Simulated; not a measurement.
A computed series for CeO2: thickness series

Start from CeO$_{2}$ in the fluorite structure (space group Fm-3m, No. 225; a = 5.4379 Å). Axes: x, y, z lie along the cube axes.

Free-standing slabs (3 atom(s) a layer) normal to [111] with 15 Å of vacuum; in-plane cell held at bulk.

The values are results of r2SCAN, PAW, 500 eV (no spin-orbit coupling), earlier PAW set, not measurements.

Notes on the quantities. excess energy per area of both faces: slab less bulk energy over the cell's area: twice a surface energy.

```csv
case,gap character,excess energy per area of both faces,band gap,change of the spacing d12 from its bulk value of 0.785 Å
base,–,–,2.16 eV,–
1 layer,"indirect, K–Γ (36 % along) → Γ",–,2.06 eV,–
2 layers,"indirect, K–Γ (57 % along) → Γ",?,?,-3.6 %
3 layers,"indirect, k = (0, 0.300, 0) in the run's primitive reciprocal basis → Γ",1.72 J/m²,2.12 eV,?
4 layers,"indirect, k = (0, 0.300, 0) in the run's primitive reciprocal basis → Γ",1.72 J/m²,2.12 eV,-3.4 %
5 layers,"indirect, k = (0, 0.300, 0) in the run's primitive reciprocal basis → M",1.72 J/m²,2.12 eV,-3.4 %
6 layers,"indirect, k = (0, 0.300, 0) in the run's primitive reciprocal basis → M",1.72 J/m²,2.12 eV,-3.4 %
```

Q: Complete the table.

A: 
- 2 layers, excess energy per area of both faces: 1.71 J/m²
- 2 layers, band gap: 2.07 eV
- 3 layers, change of the spacing d12 from its bulk value of 0.785 Å: -3.3 %

The excess energy carries the mismatch between the slab's and the bulk's meshes. Whether these cells are dynamically stable was not tested. Seeded moments were not kept for the base. The final runs are not spin-polarised. k-point labels follow each cell's own Brillouin zone.
